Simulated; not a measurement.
Base system: GaCuSe$_{2}$ in the chalcopyrite structure (space group I-42d, No. 122).

```yaml
crystal:
  lattice:
    - [-2.78502, 2.78502, 5.53739]
    - [2.78502, -2.78502, 5.53739]
    - [2.78502, 2.78502, -5.53739]
  atoms:
    - { symbol: Ga, position: [0.50000, 0.50000, 0.00000] }
    - { symbol: Ga, position: [0.25000, 0.75000, 0.50000] }
    - { symbol: Cu, position: [0.00000, 0.00000, 0.00000] }
    - { symbol: Cu, position: [0.75000, 0.25000, 0.50000] }
    - { symbol: Se, position: [0.87500, 0.88320, 0.50820] }
    - { symbol: Se, position: [0.11680, 0.62500, 0.99180] }
    - { symbol: Se, position: [0.37500, 0.36680, 0.49180] }
    - { symbol: Se, position: [0.63320, 0.12500, 0.00820] }
```

Cartesian axes are those of the cell as printed.

Computed with PBEsol (PAW; 420 eV plane waves; no SOC).

It is then changed as follows: uniaxial strain ε_xx = +0.75 %, all other strain components held at zero, atoms relaxed at fixed cell.

**Question.** Predict the stress tensor and what it implies for the stiffness.

**Answer.** Stress of the strained cell less that of the base (GPa, compression positive):
```
  -0.72    0.00    0.00
   0.00   -0.42    0.00
   0.00    0.00   -0.42
```

Then −Δσ_ii/ε with ε = 0.0075 gives relaxed-ion elastic constants: C11 ≈ 96 GPa, C12 ≈ 57 GPa and C13 ≈ 56 GPa.

No phonon test of stability was made. The final runs are not spin-polarised.
